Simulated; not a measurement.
Unnamed-code run on RbBrF4 (P1, 12 atoms in the cell): self-consistent single point.

Level of theory: r2SCAN, default PAW files made with PBE (plane waves; the unnamed code).

The change in words: lattice scaled by 1.015; basis.ecutwfc: 36.7 Ry → 22 Ry. Reference geometry:
```
RbBrF4
1.0
   -3.17550     3.17550     5.74450
    3.17550    -3.17550     5.74450
    3.17550     3.17550    -5.74450
Br F Rb
2 8 2
Direct
  0.50725   0.00129   0.50302
  0.00275   0.50444   0.50695
  0.76489   0.26823   0.80075
  0.25748   0.46676   0.49141
  0.45364   0.96033   0.18882
  0.97759   0.76656   0.51108
  0.72257   0.52979   0.48654
  0.24216   0.72621   0.21304
  0.02816   0.23098   0.49077
  0.53580   0.03381   0.79887
  0.99817   0.99616   0.99473
  0.50953   0.51544   0.01402
```

Reference input (self-consistent single point, DFT, r2SCAN, plane waves, default PAW files made with PBE): basis.ecutwfc = 36.7 Ry; kpoints.mp_grid.grid = 4 4 4; hamiltonian.xc = r2scan; hamiltonian.pseudopotentials = {kind: paw} (the program's default PAW files); scf.occupations.method = cold; scf.occupations.width = 0.0037 Ry. This run's input differs from it in these lines:

Unnamed-code input:
```diff
@@ -3,5 +3,5 @@
   lattice:
-    - [-3.175500, 3.175500, 5.744500]
-    - [3.175500, -3.175500, 5.744500]
-    - [3.175500, 3.175500, -5.744500]
+    - [-3.223132, 3.223132, 5.830668]
+    - [3.223132, -3.223132, 5.830668]
+    - [3.223132, 3.223132, -5.830668]
   atoms:
@@ -20,3 +20,3 @@
 basis:
-  ecutwfc: 36.7 Ry
+  ecutwfc: 22.0 Ry
 kpoints:
```

Output (repeated stretches shortened):

```
SCF iter   1: F=—  HF=-18610.337292 eV  |F-HF|=—  |Δ(HF+E_count)|=         —  Δρ=2.09e-2  dr2=2.02e-1  dr2_τ=4.99e-1  ethr=1.77e-3  ⟨swp⟩=8.4  Hψ=9882  notcnv=0  defer=40
all-band conjugate gradients solve this SCF's bands
preconditioner: auto → Resta (q_TF=auto, 2.305 Å⁻¹)
SCF iter   2: F=—  HF=-18610.562067 eV  |F-HF|=—  |Δ(HF+E_count)|=   2.25e-1  S|Δr|=    0.00e0  Δρ=9.35e-3  dr2=6.36e-2  dr2_τ=3.00e-2  ethr=2.29e-4  ⟨swp⟩=2.0  Hψ=3454  notcnv=0  defer=288
   [... lines left out ...]
SCF iter   7: F=—  HF=-18610.571531 eV  |F-HF|=—  |Δ(HF+E_count)|=   2.81e-4  S|Δr|=    0.00e0  Δρ=2.61e-5  dr2=1.82e-6  dr2_τ=1.96e-7  ethr=1.69e-8  ⟨swp⟩=2.0  Hψ=2710  notcnv=0  defer=288
SCF iter   8: F=—  HF=-18610.571535 eV  |F-HF|=—  |Δ(HF+E_count)|=   3.08e-6  S|Δr|=    0.00e0  Δρ=1.83e-5  dr2=6.69e-7  dr2_τ=5.33e-8  ethr=2.06e-9  ⟨swp⟩=2.0  Hψ=2755  notcnv=0  defer=288
SCF iter   9: F=-18610.571535 eV  HF=-18610.571535 eV  |F-HF|=1.18e-7  |Δ(HF+E_count)|=   1.49e-7  S|Δr|=    0.00e0  Δρ=5.25e-6  dr2=7.05e-8  dr2_τ=6.32e-9  ethr=1.14e-10  ⟨swp⟩=11.4  Hψ=10868  notcnv=0
SCF 1 converged in 9 iterations: F = -18610.571535 eV  dr2 = 7.05e-8
Stability not checked (fill_not_monotonic)
Free energy (F): -18610.571535 eV
Internal energy: -18610.571535 eV  (E = F + TS)
E sigma→0 (E₀):  -18610.571535 eV
Fermi energy:    1.893487 eV
--- Forces (eV/Å), atoms counted from 1 ---
  atom   1  Br     0.18575146    -0.58129324    -1.11598328
  atom   2  Br    -0.77664444    -0.45962735    -0.51666581
  atom   3  F     -0.10674552    -0.02979904    -0.11300626
  atom   4  F      0.24136316     0.15717229    -0.33766957
  atom   5  F      0.10465503     0.25469932    -0.11341341
   [... lines left out ...]
  atom  12  Rb    -0.41138842    -0.12433549    -0.08302927
--- Stress (GPa, compression-positive) ---
        4.103253      -0.304076      -0.056988
       -0.304075       3.936942      -0.314704
       -0.056991      -0.314704      -3.150556
  P = ⅓ Tr σ = 1.6299 GPa (16.299 kbar)
  The stress holds the Pulay correction. Without it, at fixed plane waves, as pw.x and ABINIT print it: P = -19.8413 GPa
```

The run converged in 9 iterations. Against the reference run the free energy goes up by 394 meV/atom, the pressure goes from 5.03 to 1.63 GPa, the largest force goes from 1.356 to 1.272 eV/Å and the gap on the mesh goes from 4.291 to 4.048 eV.

The starting cell comes from a database of published, mostly measured structures (it also holds non-ambient and calculated ones), without a prior relaxation at this level. Its atoms were displaced at random from the sites of space group no. 140. For this run, on top of that: lattice scaled by 1.015. Forces in this geometry exceed 1 eV/Å. The unnamed code's pressure includes its estimate of the finite-basis (Pulay) stress. Without the estimate this run gives -19.84 GPa. The cutoff lies well below the one recommended for these files. The rise in energy comes from this smaller basis, not from the stretch: the reference cell is under positive pressure, so a slight expansion alone would lower its energy. The forces and the gap also mix both changes.

Cost on one core of a shared machine: roughly 50 s.
